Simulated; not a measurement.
Output of an unnamed-code run (abridged):

```
WARN basis.ecutwfc = 420 eV, the default
WARN dft: RAYON_NUM_THREADS=1 ignored (pool sized by the plan → 1); use --threads N
Pseudopotentials: kind: paw
Pseudopotential: Ta, paw, valence charge 13
Pseudopotential: S, paw, valence charge 6
Crystal: 12 atoms, lattice volume = 738.066 Å³
Basis set: ecut = 420 eV, 14421 PW (Γ), exchange–correlation on 80×96×270 points (8 copies of the dense FFT grid, shifted against one another)
Bands: 62, of which v1, the nominal top of the filled ones, is band 50 counted from 1 (49 counted from 0)
Symmetry: 1 space group operations
Space group: P1 (ITA 1), of the structure as read, at distance tolerance 9.0e-5 Å
k-points: 7 of 12 (time reversal used)
Initial density: superposition of atomic densities (neutral atoms: chi_scale 0, normalization atom)
Initial wavefunctions: pseudopotential atomic-orbital guess
Eigensolver: davidson
Functional: x = pbe(κ = 0.804, μ = 0.2195149727645171), c = pbe(β = 0.06672455060314922)
SCF iter   1: F=—  HF=-46961.080387 eV  |F-HF|=—  |Δ(HF+E_count)|=         —  Δρ=3.55e-2  dr2=2.37e1  ethr=3.10e-3  ⟨swp⟩=7.6  Hψ=2004  notcnv=0  defer=1
all-band conjugate gradients solve this SCF's bands
preconditioner: auto → LDOS
SCF iter   2: F=—  HF=-46958.055009 eV  |F-HF|=—  |Δ(HF+E_count)|=    3.03e0  S|Δr|=    0.00e0  Δρ=2.98e-2  dr2=1.21e1  ethr=3.10e-3  ⟨swp⟩=5.0  Hψ=1223  notcnv=0  defer=27
SCF iter   3: F=—  HF=-46956.080998 eV  |F-HF|=—  |Δ(HF+E_count)|=    1.97e0  S|Δr|=    0.00e0  Δρ=9.20e-3  dr2=1.86e0  ethr=3.10e-3  ⟨swp⟩=3.9  Hψ=1232  notcnv=0  defer=33
SCF iter   4: F=—  HF=-46955.842871 eV  |F-HF|=—  |Δ(HF+E_count)|=   2.38e-1  S|Δr|=    0.00e0  Δρ=3.06e-3  dr2=1.01e-1  ethr=1.86e-3  ⟨swp⟩=2.1  Hψ=553  notcnv=0  defer=33
SCF iter   5: F=—  HF=-46955.828486 eV  |F-HF|=—  |Δ(HF+E_count)|=   1.44e-2  S|Δr|=    0.00e0  Δρ=9.13e-4  dr2=1.06e-2  ethr=1.01e-4  ⟨swp⟩=2.0  Hψ=705  notcnv=0  defer=33
SCF iter   6: F=—  HF=-46955.829899 eV  |F-HF|=—  |Δ(HF+E_count)|=   1.41e-3  S|Δr|=    0.00e0  Δρ=4.31e-4  dr2=3.58e-3  ethr=1.06e-5  ⟨swp⟩=2.4  Hψ=599  notcnv=0  defer=33
SCF iter   7: F=—  HF=-46955.829922 eV  |F-HF|=—  |Δ(HF+E_count)|=   2.22e-5  S|Δr|=    0.00e0  Δρ=1.97e-4  dr2=7.84e-4  ethr=3.58e-6  ⟨swp⟩=2.9  Hψ=601  notcnv=0  defer=33
SCF iter   8: F=—  HF=-46955.829862 eV  |F-HF|=—  |Δ(HF+E_count)|=   5.92e-5  S|Δr|=    0.00e0  Δρ=8.91e-5  dr2=1.69e-4  ethr=7.84e-7  ⟨swp⟩=2.6  Hψ=610  notcnv=0  defer=33
SCF iter   9: F=—  HF=-46955.829870 eV  |F-HF|=—  |Δ(HF+E_count)|=   7.90e-6  S|Δr|=    0.00e0  Δρ=3.96e-5  dr2=3.93e-5  ethr=1.69e-7  ⟨swp⟩=2.7  Hψ=627  notcnv=0  defer=33
SCF iter  10: F=—  HF=-46955.829967 eV  |F-HF|=—  |Δ(HF+E_count)|=   9.70e-5  S|Δr|=    0.00e0  Δρ=1.61e-5  dr2=5.11e-6  ethr=3.93e-8  ⟨swp⟩=2.1  Hψ=522  notcnv=0  defer=33
SCF iter  11: F=—  HF=-46955.829967 eV  |F-HF|=—  |Δ(HF+E_count)|=   1.12e-7  S|Δr|=    0.00e0  Δρ=7.06e-6  dr2=1.03e-6  ethr=5.11e-9  ⟨swp⟩=2.0  Hψ=547  notcnv=0  defer=33
SCF iter  12: F=—  HF=-46955.829968 eV  |F-HF|=—  |Δ(HF+E_count)|=   1.27e-7  S|Δr|=    0.00e0  Δρ=3.51e-6  dr2=3.12e-7  ethr=1.03e-9  ⟨swp⟩=2.6  Hψ=682  notcnv=0  defer=33
SCF iter  13: F=-46955.829968 eV  HF=-46955.829968 eV  |F-HF|=1.26e-8  |Δ(HF+E_count)|=   1.54e-8  S|Δr|=    0.00e0  Δρ=1.31e-6  dr2=2.79e-8  ethr=1.00e-10  ⟨swp⟩=15.3  Hψ=2174  notcnv=0
SCF 1 converged in 13 iterations: F = -46955.829968 eV  dr2 = 2.79e-8
SCF converged after 13 iterations
Stability not checked (fill_not_monotonic)
Free energy (F): -46955.829968 eV
Harris-Foulkes:  -46955.829968 eV  (|F-HF|=1.26e-8)
Internal energy: -46955.825901 eV  (E = F + TS)
E sigma→0 (E₀):  -46955.828951 eV
Entropy (-TS):   -0.004066 eV (-0.339 meV/atom)
Fermi energy:    0.246904 eV
--- Per-component energies (eV) ---
  E_band       = -1756.744235
  E_kinetic    = 2399.026539
  E_local      = -41810.477741  (includes V_loc(G=0)·N_el)
  E_nonlocal   = 232.612982
  E_hartree    = 19746.700361
  E_xc         = -1985.893703
  E_vxc        = -1582.040283  (∫ρ·V_xc dr)
  E_paw        = -38086.492353  (= ΣΔE_a)
  E_vpaw       = -489.282582  (= ΣTr[D̂ρ^β])
  E_aug_tail   = 0.000377  (compensation charges beyond the density's cutoff)
  E_ewald      = 12548.697637
  E_smearing   = -0.004066  (= −TS)
  E_closure    = 0.000000  (closes the sum)
  Σ components = -46955.829968   (vs F -46955.829968, Δ=0.00e0)
--- Forces (eV/Å), atoms counted from 1 ---
  atom   1  Ta     0.47419783    -1.77347445     3.79472178
  atom   2  Ta    -0.58283935    -1.34511124    -1.04380825
  atom   3  Ta     0.41083913    -0.38540168     0.45503239
  atom   4  Ta    -1.03956018     0.97715829    -4.16492298
  atom   5  S     -0.89620064     1.00531178    -0.65878148
  atom   6  S      0.47391037     0.23485716    -0.91990509
  atom   7  S      0.36079969     0.89940381    -0.90811633
  atom   8  S     -0.15720911     0.76177931    -1.17938471
  atom   9  S      1.32913689     0.66874459     1.25845451
  atom  10  S     -0.51041505     0.64164932     1.81435441
  atom  11  S     -1.25278246    -0.67344633     1.53068430
  atom  12  S      1.39012608    -1.01150392     0.02162808
  max |Σ_I F_I| component: 4.34e-5 eV/Å
--- Stress (GPa, compression-positive) ---
       -1.427153       0.564278      -0.023281
        0.564278      -0.330545      -0.124912
       -0.023281      -0.124912      -1.529840
  P = ⅓ Tr σ = -1.0958 GPa (-10.958 kbar)
  The stress holds the Pulay correction. Without it, at fixed plane waves, as pw.x and ABINIT print it: P = -1.1037 GPa
--- Band table (eV; the first three rows and the last of 7) ---
  k-point 0: bands = ["-69.0150", "-68.9873", "-68.4826", "-68.4055", "-35.5659", "-35.5491", "-35.5003", "-35.4921", "-35.3211", "-35.3113", "-35.1001", "-35.0085", "-34.9786", "-34.9284", "-34.8779", "-34.8217", "-14.1427", "-13.1504", "-12.8792", [...]
  k-point 1: bands = ["-69.0150", "-68.9873", "-68.4826", "-68.4055", "-35.5659", "-35.5491", "-35.5003", "-35.4921", "-35.3211", "-35.3113", "-35.1001", "-35.0085", "-34.9786", "-34.9284", "-34.8779", "-34.8217", "-14.0438", "-13.1234", "-13.0127", [...]
  k-point 2: bands = ["-69.0150", "-68.9873", "-68.4826", "-68.4056", "-35.5672", "-35.5512", "-35.4978", "-35.4908", "-35.3187", "-35.3091", "-35.0966", "-35.0215", "-34.9770", "-34.9259", "-34.8771", "-34.8226", "-13.9358", "-13.1657", "-12.9591", [...]
  k-point 6: bands = ["-69.0150", "-68.9873", "-68.4825", "-68.4057", "-35.5684", "-35.5532", "-35.4957", "-35.4895", "-35.3167", "-35.3068", "-35.0817", "-35.0484", "-34.9726", "-34.9233", "-34.8761", "-34.8234", "-13.5499", "-13.3502", "-13.0521", [...]
```

The structure:

```xyz
12
Lattice="5.8593 0.0000 0.0000 2.9296 6.3957 0.0000 0.0000 0.0000 19.6953" Properties=species:S:1:pos:R:3 pbc="T T T"
Ta     6.2658     6.2303     7.4332
Ta     3.3985     5.8514     9.0584
Ta     6.2819     5.3444    10.6782
Ta     3.4106     4.8752    12.2726
S      2.3367     4.7924     7.0438
S      1.4539     1.2486     7.7857
S      5.2825     4.3001     8.6056
S      4.3160     0.8212     9.4462
S      2.2854     3.8226    10.2391
S      1.4118     0.3527    11.0475
S      5.3085     3.4916    11.7644
S      7.2154     6.2657    12.7971
```

What input produced this log?

Other spellings and defaults could give the same log, and not every line can be read from it. The input that was run (DFT, PBE, plane waves, PAW files):

Unnamed-code input:
```yaml
# TaS2
crystal:
  lattice:
    - [5.859286, 0.000000, 0.000000]
    - [2.929643, 6.395695, 0.000000]
    - [0.000000, 0.000000, 19.695300]
  atoms:
    - { symbol: Ta, position: [0.582310, 0.974139, 0.377411] }
    - { symbol: Ta, position: [0.122578, 0.914900, 0.459925] }
    - { symbol: Ta, position: [0.654311, 0.835629, 0.542170] }
    - { symbol: Ta, position: [0.200945, 0.762268, 0.623124] }
    - { symbol: S, position: [0.024140, 0.749315, 0.357641] }
    - { symbol: S, position: [0.150521, 0.195227, 0.395309] }
    - { symbol: S, position: [0.565384, 0.672337, 0.436938] }
    - { symbol: S, position: [0.672403, 0.128404, 0.479615] }
    - { symbol: S, position: [0.091194, 0.597690, 0.519876] }
    - { symbol: S, position: [0.213381, 0.055148, 0.560921] }
    - { symbol: S, position: [0.633039, 0.545927, 0.597322] }
    - { symbol: S, position: [0.741607, 0.979676, 0.649755] }
kpoints:
  mp_grid: { grid: [4, 3, 1] }
hamiltonian:
  xc: pbe
  pseudopotentials: { paw: { folder: ./paw }, kind: paw }
scf:
  occupations: { method: methfessel_paxton, width: 0.05 }
output:
  forces: true
  eigenvalues: true
  stress: true
```

The starting cell comes from a database of computed structures (which also holds hypothetical and non-ambient phases and stackings), without a prior relaxation at this level. The slab is cut from that crystal, and its faces are unrelaxed. Its atoms were displaced at random. Spin-orbit coupling is off. Spin polarisation is off. The two faces of this cut are equivalent by inversion but for these random displacements, and no dipole correction was used. Forces in this geometry exceed 1 eV/Å.

The unnamed code is a program for electronic structure.
